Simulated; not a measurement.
Start from SnTe in the rock salt structure (space group Fm-3m, No. 225; a = 6.409 Å). Axes: x, y, z lie along the cube axes.

All numbers come from DFT with PBE, PAW potentials and a 420 eV plane-wave cutoff, no SOC.

Strains are applied to the cell and any free atomic positions relax; under biaxial strain the out-of-plane vector relaxes too.

One change was made to it. Results:

| quantity | base | after |
|---|---|---|
| band gap | 0.05 eV | zero |
| shortest interatomic distance | 3.205 Å | 3.229 Å |
| pressure (mean of the normal stresses, compression positive) | 0.0 GPa | -0.8 GPa |

Which change produced these results?
A) biaxial strain −2.08 %, plane normal [111], relaxed out of plane
B) biaxial strain +1.25 %, plane normal [111], relaxed out of plane
C) biaxial strain −1.67 %, plane normal [111], relaxed out of plane
D) biaxial strain +0.42 %, plane normal [111], relaxed out of plane
E) biaxial strain +2.08 %, plane normal [111], relaxed out of plane

E, biaxial strain +2.08 %, plane normal [111], relaxed out of plane. For comparison, the shortest interatomic distance in the other runs: biaxial strain +0.42 %, plane normal [111], relaxed out of plane gives 3.210 Å; biaxial strain −1.67 %, plane normal [111], relaxed out of plane gives 3.187 Å; biaxial strain +1.25 %, plane normal [111], relaxed out of plane gives 3.219 Å; biaxial strain −2.08 %, plane normal [111], relaxed out of plane gives 3.182 Å.

With Te present, leaving out spin-orbit coupling can change the band edges. Whether these cells are dynamically stable was not tested. All final runs are without spin polarisation. Gaps under 0.05 eV, about the width of the smearing, are given as zero. A zero or small gap of SnTe can be the functional's error rather than a property of the material.
